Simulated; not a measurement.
Subject: the energy change on adding 4 H to slab B from H2 (gas). Reaction: cell B + 2 H2 (gas) → cell A. Negative: the products are lower in energy.

Cell A: a slab of Si (diamond, Fd-3m) cut along (100), 28 atoms, rectangular cell of 3.87 × 7.74 Å (29.9 Å²), symmetry P2/m, 17.6 Å thick under 16 Å of vacuum, in-plane vectors held at the crystal's; planes from bottom to top: H2 | Si2 × 12 | H2; added, foreign or displaced atoms, above the top plane and below the bottom plane: two times Si2H2 bound through Si to 2 Si at 2.37 Å; against B it holds 4 H more, on a cell with two atoms a plane; spin state with PBE: run without spin, k-point mesh 8×4×1.
```xyz
28
Lattice="3.8679 0.0000 0.0000 0.0000 7.7357 0.0000 0.0000 0.0000 33.4075" Properties=species:S:1:pos:R:3 pbc="T T T"
Si     0.0000     0.7250    24.0674
Si     0.0000     3.1361    24.0785
Si     1.9339     0.1138    22.8482
Si     1.9339     3.7547    22.8652
Si     1.9339     1.9432    21.3486
Si     1.9339     5.7950    21.6219
Si     3.8679     1.9449    20.0213
Si     3.8679     5.7914    20.2176
Si     3.8679     3.9154    18.7325
Si     3.8679     7.6892    18.7762
Si     1.9339     3.9010    17.3561
Si     1.9339     7.7022    17.4182
Si     1.9339     5.8353    15.9894
Si     1.9339     1.9008    16.0515
Si     3.8679     5.8483    14.6313
Si     3.8679     1.8864    14.6751
Si     3.8679     7.7461    13.1899
Si     3.8679     3.8569    13.3863
Si     1.9339     7.7425    11.7857
Si     1.9339     3.8586    12.0590
Si     1.9339     2.0471    10.5423
Si     1.9339     5.6880    10.5593
Si     3.8679     2.6657     9.3290
Si     3.8679     5.0768     9.3401
H      0.0000     0.1917    25.4732
H      0.0000     3.6586    25.4881
H      3.8679     2.1432     7.9194
H      3.8679     5.6101     7.9344
```

Cell B: a slab of Si (diamond, Fd-3m) cut along (100), 24 atoms, rectangular cell of 3.87 × 7.74 Å (29.9 Å²), symmetry Pm, 15.2 Å thick under 16 Å of vacuum, in-plane vectors held at the crystal's; planes from bottom to top: Si × 2 | Si2 × 10 | Si × 2; no Si is missing, the outermost two Si of each face have paired into a tilted dimer; displaced atoms, within the planes: two times Si bound to 3 Si at 2.30–2.34 Å; spin state with PBE: run without spin, k-point mesh 8×4×1.
```
CELL_PARAMETERS angstrom
      3.86787     0.00000     0.00000
      0.00000     7.73573     0.00000
      0.00000     0.00000    31.31232
ATOMIC_POSITIONS crystal
  Si 0.00000 0.06861 0.74268
  Si 0.00000 0.35191 0.72001
  Si 0.50000 0.02241 0.69846
  Si 0.50000 0.49439 0.69706
  Si 0.50000 0.25055 0.64818
  Si 0.50000 0.75990 0.65750
  Si 0.00000 0.26078 0.60556
  Si 0.00000 0.75575 0.61261
  Si 0.00000 0.51545 0.56450
  Si 0.00000 0.00150 0.56644
  Si 0.50000 0.51271 0.52056
  Si 0.50000 0.00277 0.52306
  Si 0.50000 0.76301 0.47697
  Si 0.50000 0.25272 0.47939
  Si 0.00000 0.76567 0.43365
  Si 0.00000 0.25128 0.43540
  Si 0.00000 0.00978 0.38732
  Si 0.00000 0.50692 0.39456
  Si 0.50000 0.01313 0.34237
  Si 0.50000 0.49717 0.35193
  Si 0.50000 0.27322 0.30070
  Si 0.50000 0.74454 0.30396
  Si 0.00000 0.32202 0.25668
  Si 0.00000 0.60380 0.28045
```

Reference: an isolated H2 molecule (singlet) in a box of 11 × 11 × 13 Å.

All numbers come from an electronic-structure code, plane waves with PAW, the program's default PAW set, cutoff 420 eV, 500 eV for r2SCAN. The structures are at rest with PBE, within the held lattices; other levels are single points on them. HSE06 runs on coarser k-point meshes, mended by the PBE difference between the two meshes. Neutral cells; Fermi-Dirac smearing of at most 0.05 eV in the solids, energies taken to zero width. The lattices are those relaxed with PBE, so at other levels the solids can be strained, which adds to the spread. Larger cells are relaxed from a start prepared with the learned potential CHGNet till forces fall under 0.03 eV/Å, which some starts already meet. A dispersion term (D3(BJ), or D4 for r2SCAN) was computed beside these levels and is taken off wherever the name lacks it. Static lattices, no vibrational contributions. The structures are the rest points that the relaxations reached, not proven lowest. Values are for these cell sizes. Cell A has symmetry P2/m and got no random move, so less symmetric positions, which may lie lower, weren't tried. Cell B has symmetry Pm and got no random move, so less symmetric positions, which may lie lower, weren't tried.

Problem. What is the computed value (PBE)?

Solution. -3.89 eV, for cell B + 2 H2 (gas) → cell A.

Problem. List the value at the remaining levels and say how far they part.

Solution. 
```
Functional  value (eV)  less PBE
----------  ----------  --------
r2SCAN           -4.43     -0.54
HSE06            -4.52     -0.63
```

The levels span 0.63 eV, from HSE06 (-4.52) to PBE (-3.89).
